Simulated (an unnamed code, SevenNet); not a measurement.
For Bi2TeSe2 (R-3m, No. 166, 5 atoms in the cell; start mp-31406), the machine-learned potential SevenNet-0 (trained on PBE and PBE+U data) gives:

```
Property               Result
-------------------  --------
lattice parameter a   4.270 Å
c axis length        30.994 Å
```

What does PBEsol (unnamed code, plane waves, PAW) give for the same quantities?


- lattice constant a: 4.221 Å (shrinks by 1.1 %)
- lattice parameter c: 29.061 Å (drops by 6.2 %)

Changes are worked out from the printed values.

Unless a cell is named, each level is at its own relaxed cell (SevenNet-0 32.63, PBEsol 29.89 Å³/atom).

Levels without +SOC leave out spin–orbit coupling, which shifts energies and cells of such heavy elements.

Caveats: the relaxation could not lower the start's symmetry, so the cell can be a saddle point above a distorted one (SevenNet-0, PBEsol). The unnamed code's density-functional and Hartree–Fock values are scalar-relativistic unless marked +SOC, with PAW data made under PBE.

The start (mp-31406) is a Materials Project structure with Te in the middle of each five-atom layer and Se on both outer sides. This ordering is hypothetical: in the real compound Se takes the middle site, and Te and Se share the outer ones.
